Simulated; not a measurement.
Starting geometry of a relaxation of a model of amorphous germanium selenide (Ge$_{48}$Se$_{96}$), as a machine-learned potential (CHGNet) left it. It is a model cell: composition and starting density were chosen by hand, and all elements were melted together.

```xyz
144
Lattice="16.2171 0.0000 0.0000 0.0000 16.2171 0.0000 0.0000 0.0000 16.2171" Properties=species:S:1:pos:R:3 pbc="T T T"
Ge    15.1578     2.4579     6.5520
Ge     0.9255     8.1636     2.3515
Ge    10.9858    13.9744     3.5035
Ge     1.9783     3.2020     6.6389
Ge     9.5462     6.5500    12.5308
Ge     5.9504    11.4385     8.9172
Ge    12.4413    15.7802     0.3272
Ge     4.4054    12.7854     6.6662
Ge     2.7917     3.0604    10.3803
Ge    15.5496     5.9478    12.7436
Ge     9.8880     7.2137     8.7929
Ge     4.6068     9.8683    14.3697
Ge    12.4251     3.9440    14.1735
Ge     7.4761     4.9900     2.1208
Ge    13.9744    10.0818    15.8521
Ge     5.1501     1.2179    13.5222
Ge     4.3257    16.1844     5.8710
Ge     9.3789    15.3800    10.0760
Ge    14.8387     6.7386    16.1956
Ge    12.9563     0.7389     9.2207
Ge     5.5583     3.3066     5.0061
Ge    13.6994    16.0723     3.3981
Ge     2.1668     3.8675    13.6765
Ge     0.9988    10.6614     5.4401
Ge     8.4062    15.4092     1.5040
Ge     3.5859     2.3352    16.0466
Ge    14.8400    13.8376    10.5762
Ge     3.6318    15.9677     2.8453
Ge     9.6171     4.9528    15.2346
Ge    16.0434    12.7498    14.5535
Ge    10.9503     1.3281     5.6188
Ge     3.4091     9.1763     7.8994
Ge    10.4503     8.2402     5.8451
Ge    15.8305    10.8747     8.2833
Ge     6.8698     8.8439    12.5713
Ge    12.6274    11.5836    13.3479
Ge    15.3361     5.0698     2.8970
Ge     2.7950    12.3978    14.6484
Ge     9.1328     4.5479     5.7678
Ge     8.3911    12.3192    11.6974
Ge     7.7653     1.7609    10.8371
Ge     8.2389    11.5964     2.3450
Ge     8.1583    15.5350    13.7274
Ge    13.9081     8.0701     4.8164
Ge    14.4703     0.2164    12.4097
Ge     1.9855    12.5429     2.1267
Ge     7.5381     8.6692     3.0248
Ge     2.0309     6.5846    10.4233
Se    13.2016    14.3523    12.3223
Se    13.3247     8.2340     1.0619
Se     3.8299    14.0731     1.4522
Se     6.4909     2.9563    12.5218
Se     3.4953     5.0350    11.9433
Se    10.0601    13.0919    10.1289
Se     5.7796    15.7293     4.0136
Se    14.9793     2.6233     3.8625
Se     2.5968     1.3747    13.9217
Se     6.2234    10.7083     3.3077
Se     8.5718     3.6359     9.5214
Se     6.6447     8.7633    14.9987
Se    14.3284     9.7721    13.5118
Se    14.5193    11.5027    10.2731
Se     8.1102     8.0611     5.3401
Se    10.8050    16.1553     8.2658
Se    13.3438     5.9121     3.8504
Se     2.8891    11.6851     4.3648
Se    15.7171    11.5059     0.4766
Se     3.9333    14.8450     7.8232
Se     9.1730    13.3863    13.7589
Se     7.3876     4.5546    15.9512
Se    13.5283     6.4529    14.0738
Se    12.0875     1.0239    14.6109
Se     8.7373     0.6263    15.6206
Se     0.9247    14.3798    11.0980
Se    16.0148     3.6785    13.3177
Se     1.2748    11.3274    13.1611
Se     5.8628    15.1832    13.0868
Se     7.1083    16.0170     9.5932
Se    14.2821    14.3919     0.0589
Se    14.3206    15.0684     8.5857
Se     0.4061     4.8811     9.7224
Se     7.2624     6.5781    11.8400
Se    10.4464     9.4492     7.9338
Se    13.3539    13.6979     3.6484
Se    11.5087     4.2086     0.2504
Se     7.3840    13.2666     0.8379
Se     9.5141     5.6330     3.1412
Se     0.3685     0.4487    11.1754
Se     2.5425     1.7789     1.9052
Se     6.8018     5.2173     5.8560
Se     4.6248     9.5255    11.9794
Se    15.6259     9.6679     3.7020
Se    11.8984     9.2751     4.2419
Se    10.0641     4.1489    12.8915
Se     9.8340     7.3268    14.8119
Se    13.8505     9.9116     7.1270
Se    12.1494     1.1610     2.0922
Se     2.9577    10.7377     0.5407
Se     6.8251    12.7231     7.1125
Se     9.2450     9.5118     1.5580
Se     8.7695     9.9424    11.5804
Se     6.1228    12.6229    10.9921
Se     2.1845    15.8418     4.7654
Se    10.9919     5.9114     6.7192
Se    13.3018     0.4349     5.7114
Se     9.6523     0.6264    12.0958
Se     5.7568     1.4067    15.9745
Se     5.5594     1.7895     6.8705
Se     0.0291     4.6404     6.3876
Se     3.1434     4.7189    15.6904
Se     5.1631    12.2527    14.5539
Se     1.5620     8.5740     6.4895
Se     6.8964     9.2302     8.5841
Se     6.7068     2.8408     2.9559
Se     3.9842     7.2348     9.1966
Se     5.4611     9.4075     6.6253
Se     6.0444     6.9086     2.2895
Se     9.6528    15.7361     4.4230
Se    14.3534     7.5889     7.1620
Se     3.1864     3.5258     4.5509
Se    15.8191     0.6834     2.6049
Se    11.1499     7.2337    10.9222
Se     3.4250    11.3769     8.9064
Se     1.3028     7.4084    13.0404
Se     1.2463     6.0286     3.4232
Se    15.2138     4.4448     0.5884
Se    14.6209     5.8864    10.5191
Se     3.1404     9.0696     2.3472
Se    12.9708     1.7920    11.3773
Se     3.5487     4.0145     8.2420
Se     0.1882    12.5929     6.6105
Se    10.7091    10.3629    14.3125
Se    14.6094     0.7628    14.7587
Se    11.9227    11.4744    16.0634
Se    10.6244    14.1728     1.0652
Se     1.5363    14.3853    15.1741
Se     4.4324     1.4208    10.8633
Se     0.6939     7.9305    16.1584
Se     9.6950    12.1168     4.2276
Se     9.0096     2.6509     7.4294
Se     0.8255     1.1586     7.3346
Se    10.2444     3.2423     4.0440
Se     0.9303     8.6377    10.9860
Se    13.2744     2.8501     8.0110
```

Method: PBE, scalar-relativistic without spin-orbit coupling, PAW (unnamed code default set, large-core Se) (plane waves to 420 eV). Sampling: the zone centre alone; Fermi-Dirac width 0.05 eV; no spin polarisation. The cell may change its shape at fixed volume.

Cut-offs for bonds: Ge-Ge 2.85 Å, Ge-Se 2.94 Å, Se-Se 2.76 Å.

Problem. What does the relaxation do?

Solution. The energy falls by 81 meV/atom in 50 steps, and the largest force component goes from 1.37 to 0.021 eV/Å. The run converged. Stress components of up to 1.1 GPa stay. Mean coordination at one set of cut-offs (metal atoms count anions alone where O, N, F or Cl are present): Ge 3.85 to 3.83, Se 2.16 to 2.15. A later run seeded with moments lost them.

Problem. Which 6 atoms move most, and how (Å, apart from the cell's own change and a common shift)?

Solution. 
```csv
atom,dx,dy,dz
Se96,1.06,-1.17,1.87
Se131,-1.41,-1.38,-0.78
Se51,-1.69,0.94,-0.48
Se78,-1.22,0.83,0.24
Se109,1.06,0.85,0.60
Se84,-0.92,0.29,1.12
```
